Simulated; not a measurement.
Electronic density of states of amorphous Si28O28C14, density 2.25 g/cm³, on a 2×2×2 Γ-centred mesh with a Gaussian width of 0.1 eV; energies count from the Fermi level, whose place inside the gap is arbitrary. Cell and mesh are small, so fine structure isn't converged. These are PBE, scalar-relativistic without spin-orbit coupling (plane waves to 420 eV, PAW) values and carry that method's errors. Sampling: a 2×2×2 Γ-centred mesh; Fermi-Dirac width 0.01 eV; collinear spin, started from moments on atoms (at the end a net moment of 0.0 μB, with unpaired spins of both signs, a broken-symmetry state; no other order was tried). In the spin-polarised cell the level spacing at the Fermi energy can part levels of unlike spin. So small a spacing is comparable to the bands' dispersion over the mesh, so it is a value of this cell and mesh.

It comes from a melt-quench run on a machine-learned potential (CHGNet), relaxed afterwards by DFT. O atoms were pushed apart under 1.9 Å during the dynamics, to hinder bonds among them. The hot cell started wider than the set density and was brought back towards it in steps. It is the lowest in DFT energy of 2 quenches. It is a model cell: composition and starting density were chosen by hand, and all elements were melted together. No dispersion term was used. Its density started from a set value of 2.14 and ended at 2.25 g/cm³. The simulated quench (nominally 200 K/ps over its main leg) is rapid and tends to freeze in more defects than a deposited or slowly cooled glass has. A cell of this size samples the disorder only roughly. The volume was free in the relaxation, at fixed shape. Stress components on the final sampling reach 1.4 GPa. On a 2×2×2 Γ-centred mesh force components of up to 0.25 eV/Å stay, since the relaxation ran on the zone centre alone.

```json
[
 {"E - EF (eV)": "-12.00", "states/(eV atom)": "0.15"},
 {"E - EF (eV)": "-11.90", "states/(eV atom)": "0.11"},
 {"E - EF (eV)": "-11.80", "states/(eV atom)": "0.10"},
 {"E - EF (eV)": "-11.70", "states/(eV atom)": "0.10"},
 {"E - EF (eV)": "-11.60", "states/(eV atom)": "0.15"},
 {"E - EF (eV)": "-11.50", "states/(eV atom)": "0.20"},
 {"E - EF (eV)": "-11.40", "states/(eV atom)": "0.23"},
 {"E - EF (eV)": "-11.30", "states/(eV atom)": "0.20"},
 {"E - EF (eV)": "-11.20", "states/(eV atom)": "0.15"},
 {"E - EF (eV)": "-11.10", "states/(eV atom)": "0.20"},
 {"E - EF (eV)": "-11.00", "states/(eV atom)": "0.21"},
 {"E - EF (eV)": "-10.90", "states/(eV atom)": "0.21"},
 {"E - EF (eV)": "-10.80", "states/(eV atom)": "0.19"},
 {"E - EF (eV)": "-10.70", "states/(eV atom)": "0.19"},
 {"E - EF (eV)": "-10.60", "states/(eV atom)": "0.26"},
 {"E - EF (eV)": "-10.50", "states/(eV atom)": "0.22"},
 {"E - EF (eV)": "-10.40", "states/(eV atom)": "0.16"},
 {"E - EF (eV)": "-10.30", "states/(eV atom)": "0.19"},
 {"E - EF (eV)": "-10.20", "states/(eV atom)": "0.22"},
 {"E - EF (eV)": "-10.10", "states/(eV atom)": "0.23"},
 {"E - EF (eV)": "-10.00", "states/(eV atom)": "0.20"},
 {"E - EF (eV)": "-9.90", "states/(eV atom)": "0.25"},
 {"E - EF (eV)": "-9.80", "states/(eV atom)": "0.26"},
 {"E - EF (eV)": "-9.70", "states/(eV atom)": "0.27"},
 {"E - EF (eV)": "-9.60", "states/(eV atom)": "0.28"},
 {"E - EF (eV)": "-9.50", "states/(eV atom)": "0.29"},
 {"E - EF (eV)": "-9.40", "states/(eV atom)": "0.26"},
 {"E - EF (eV)": "-9.30", "states/(eV atom)": "0.25"},
 {"E - EF (eV)": "-9.20", "states/(eV atom)": "0.24"},
 {"E - EF (eV)": "-9.10", "states/(eV atom)": "0.22"},
 {"E - EF (eV)": "-9.00", "states/(eV atom)": "0.25"},
 {"E - EF (eV)": "-8.90", "states/(eV atom)": "0.29"},
 {"E - EF (eV)": "-8.80", "states/(eV atom)": "0.34"},
 {"E - EF (eV)": "-8.70", "states/(eV atom)": "0.33"},
 {"E - EF (eV)": "-8.60", "states/(eV atom)": "0.32"},
 {"E - EF (eV)": "-8.50", "states/(eV atom)": "0.41"},
 {"E - EF (eV)": "-8.40", "states/(eV atom)": "0.41"},
 {"E - EF (eV)": "-8.30", "states/(eV atom)": "0.40"},
 {"E - EF (eV)": "-8.20", "states/(eV atom)": "0.37"},
 {"E - EF (eV)": "-8.10", "states/(eV atom)": "0.25"},
 {"E - EF (eV)": "-8.00", "states/(eV atom)": "0.20"},
 {"E - EF (eV)": "-7.90", "states/(eV atom)": "0.24"},
 {"E - EF (eV)": "-7.80", "states/(eV atom)": "0.30"},
 {"E - EF (eV)": "-7.70", "states/(eV atom)": "0.29"},
 {"E - EF (eV)": "-7.60", "states/(eV atom)": "0.21"},
 {"E - EF (eV)": "-7.50", "states/(eV atom)": "0.20"},
 {"E - EF (eV)": "-7.40", "states/(eV atom)": "0.25"},
 {"E - EF (eV)": "-7.30", "states/(eV atom)": "0.27"},
 {"E - EF (eV)": "-7.20", "states/(eV atom)": "0.32"},
 {"E - EF (eV)": "-7.10", "states/(eV atom)": "0.33"},
 {"E - EF (eV)": "-7.00", "states/(eV atom)": "0.32"},
 {"E - EF (eV)": "-6.90", "states/(eV atom)": "0.36"},
 {"E - EF (eV)": "-6.80", "states/(eV atom)": "0.43"},
 {"E - EF (eV)": "-6.70", "states/(eV atom)": "0.46"},
 {"E - EF (eV)": "-6.60", "states/(eV atom)": "0.43"},
 {"E - EF (eV)": "-6.50", "states/(eV atom)": "0.42"},
 {"E - EF (eV)": "-6.40", "states/(eV atom)": "0.49"},
 {"E - EF (eV)": "-6.30", "states/(eV atom)": "0.50"},
 {"E - EF (eV)": "-6.20", "states/(eV atom)": "0.51"},
 {"E - EF (eV)": "-6.10", "states/(eV atom)": "0.54"},
 {"E - EF (eV)": "-6.00", "states/(eV atom)": "0.60"},
 {"E - EF (eV)": "-5.90", "states/(eV atom)": "0.67"},
 {"E - EF (eV)": "-5.80", "states/(eV atom)": "0.62"},
 {"E - EF (eV)": "-5.70", "states/(eV atom)": "0.58"},
 {"E - EF (eV)": "-5.60", "states/(eV atom)": "0.64"},
 {"E - EF (eV)": "-5.50", "states/(eV atom)": "0.58"},
 {"E - EF (eV)": "-5.40", "states/(eV atom)": "0.54"},
 {"E - EF (eV)": "-5.30", "states/(eV atom)": "0.58"},
 {"E - EF (eV)": "-5.20", "states/(eV atom)": "0.63"},
 {"E - EF (eV)": "-5.10", "states/(eV atom)": "0.68"},
 {"E - EF (eV)": "-5.00", "states/(eV atom)": "0.66"},
 {"E - EF (eV)": "-4.90", "states/(eV atom)": "0.63"},
 {"E - EF (eV)": "-4.80", "states/(eV atom)": "0.65"},
 {"E - EF (eV)": "-4.70", "states/(eV atom)": "0.68"},
 {"E - EF (eV)": "-4.60", "states/(eV atom)": "0.71"},
 {"E - EF (eV)": "-4.50", "states/(eV atom)": "0.72"},
 {"E - EF (eV)": "-4.40", "states/(eV atom)": "0.64"},
 {"E - EF (eV)": "-4.30", "states/(eV atom)": "0.62"},
 {"E - EF (eV)": "-4.20", "states/(eV atom)": "0.63"},
 {"E - EF (eV)": "-4.10", "states/(eV atom)": "0.62"},
 {"E - EF (eV)": "-4.00", "states/(eV atom)": "0.61"},
 {"E - EF (eV)": "-3.90", "states/(eV atom)": "0.59"},
 {"E - EF (eV)": "-3.80", "states/(eV atom)": "0.54"},
 {"E - EF (eV)": "-3.70", "states/(eV atom)": "0.39"},
 {"E - EF (eV)": "-3.60", "states/(eV atom)": "0.18"},
 {"E - EF (eV)": "-3.50", "states/(eV atom)": "0.15"},
 {"E - EF (eV)": "-3.40", "states/(eV atom)": "0.21"},
 {"E - EF (eV)": "-3.30", "states/(eV atom)": "0.21"},
 {"E - EF (eV)": "-3.20", "states/(eV atom)": "0.15"},
 {"E - EF (eV)": "-3.10", "states/(eV atom)": "0.18"},
 {"E - EF (eV)": "-3.00", "states/(eV atom)": "0.32"},
 {"E - EF (eV)": "-2.90", "states/(eV atom)": "0.36"},
 {"E - EF (eV)": "-2.80", "states/(eV atom)": "0.25"},
 {"E - EF (eV)": "-2.70", "states/(eV atom)": "0.27"},
 {"E - EF (eV)": "-2.60", "states/(eV atom)": "0.27"},
 {"E - EF (eV)": "-2.50", "states/(eV atom)": "0.20"},
 {"E - EF (eV)": "-2.40", "states/(eV atom)": "0.16"},
 {"E - EF (eV)": "-2.30", "states/(eV atom)": "0.13"},
 {"E - EF (eV)": "-2.20", "states/(eV atom)": "0.21"},
 {"E - EF (eV)": "-2.10", "states/(eV atom)": "0.23"},
 {"E - EF (eV)": "-2.00", "states/(eV atom)": "0.18"},
 {"E - EF (eV)": "-1.90", "states/(eV atom)": "0.17"},
 {"E - EF (eV)": "-1.80", "states/(eV atom)": "0.16"},
 {"E - EF (eV)": "-1.70", "states/(eV atom)": "0.16"},
 {"E - EF (eV)": "-1.60", "states/(eV atom)": "0.13"},
 {"E - EF (eV)": "-1.50", "states/(eV atom)": "0.16"},
 {"E - EF (eV)": "-1.40", "states/(eV atom)": "0.15"},
 {"E - EF (eV)": "-1.30", "states/(eV atom)": "0.10"},
 {"E - EF (eV)": "-1.20", "states/(eV atom)": "0.06"},
 {"E - EF (eV)": "-1.10", "states/(eV atom)": "0.02"},
 {"E - EF (eV)": "-1.00", "states/(eV atom)": "0.01"},
 {"E - EF (eV)": "-0.90", "states/(eV atom)": "0.07"},
 {"E - EF (eV)": "-0.80", "states/(eV atom)": "0.15"},
 {"E - EF (eV)": "-0.70", "states/(eV atom)": "0.09"},
 {"E - EF (eV)": "-0.60", "states/(eV atom)": "0.10"},
 {"E - EF (eV)": "-0.50", "states/(eV atom)": "0.15"},
 {"E - EF (eV)": "-0.40", "states/(eV atom)": "0.12"},
 {"E - EF (eV)": "-0.30", "states/(eV atom)": "0.08"},
 {"E - EF (eV)": "-0.20", "states/(eV atom)": "0.04"},
 {"E - EF (eV)": "-0.10", "states/(eV atom)": "0.04"},
 {"E - EF (eV)": "0.00", "states/(eV atom)": "0.04"},
 {"E - EF (eV)": "0.10", "states/(eV atom)": "0.05"},
 {"E - EF (eV)": "0.20", "states/(eV atom)": "0.11"},
 {"E - EF (eV)": "0.30", "states/(eV atom)": "0.16"},
 {"E - EF (eV)": "0.40", "states/(eV atom)": "0.18"},
 {"E - EF (eV)": "0.50", "states/(eV atom)": "0.18"},
 {"E - EF (eV)": "0.60", "states/(eV atom)": "0.12"},
 {"E - EF (eV)": "0.70", "states/(eV atom)": "0.03"},
 {"E - EF (eV)": "0.80", "states/(eV atom)": "0.03"},
 {"E - EF (eV)": "0.90", "states/(eV atom)": "0.12"},
 {"E - EF (eV)": "1.00", "states/(eV atom)": "0.11"},
 {"E - EF (eV)": "1.10", "states/(eV atom)": "0.02"},
 {"E - EF (eV)": "1.20", "states/(eV atom)": "0.03"},
 {"E - EF (eV)": "1.30", "states/(eV atom)": "0.07"},
 {"E - EF (eV)": "1.40", "states/(eV atom)": "0.10"},
 {"E - EF (eV)": "1.50", "states/(eV atom)": "0.07"},
 {"E - EF (eV)": "1.60", "states/(eV atom)": "0.05"},
 {"E - EF (eV)": "1.70", "states/(eV atom)": "0.13"},
 {"E - EF (eV)": "1.80", "states/(eV atom)": "0.18"},
 {"E - EF (eV)": "1.90", "states/(eV atom)": "0.21"},
 {"E - EF (eV)": "2.00", "states/(eV atom)": "0.22"},
 {"E - EF (eV)": "2.10", "states/(eV atom)": "0.23"},
 {"E - EF (eV)": "2.20", "states/(eV atom)": "0.20"},
 {"E - EF (eV)": "2.30", "states/(eV atom)": "0.18"},
 {"E - EF (eV)": "2.40", "states/(eV atom)": "0.19"},
 {"E - EF (eV)": "2.50", "states/(eV atom)": "0.24"},
 {"E - EF (eV)": "2.60", "states/(eV atom)": "0.28"},
 {"E - EF (eV)": "2.70", "states/(eV atom)": "0.27"},
 {"E - EF (eV)": "2.80", "states/(eV atom)": "0.28"},
 {"E - EF (eV)": "2.90", "states/(eV atom)": "0.33"},
 {"E - EF (eV)": "3.00", "states/(eV atom)": "0.36"},
 {"E - EF (eV)": "3.10", "states/(eV atom)": "0.34"},
 {"E - EF (eV)": "3.20", "states/(eV atom)": "0.34"},
 {"E - EF (eV)": "3.30", "states/(eV atom)": "0.33"},
 {"E - EF (eV)": "3.40", "states/(eV atom)": "0.30"},
 {"E - EF (eV)": "3.50", "states/(eV atom)": "0.24"},
 {"E - EF (eV)": "3.60", "states/(eV atom)": "0.23"},
 {"E - EF (eV)": "3.70", "states/(eV atom)": "0.30"},
 {"E - EF (eV)": "3.80", "states/(eV atom)": "0.32"},
 {"E - EF (eV)": "3.90", "states/(eV atom)": "0.31"}
]
```

The level spacing at the Fermi energy on this mesh is 0.17 eV; the broadening fills part of it in the curve.
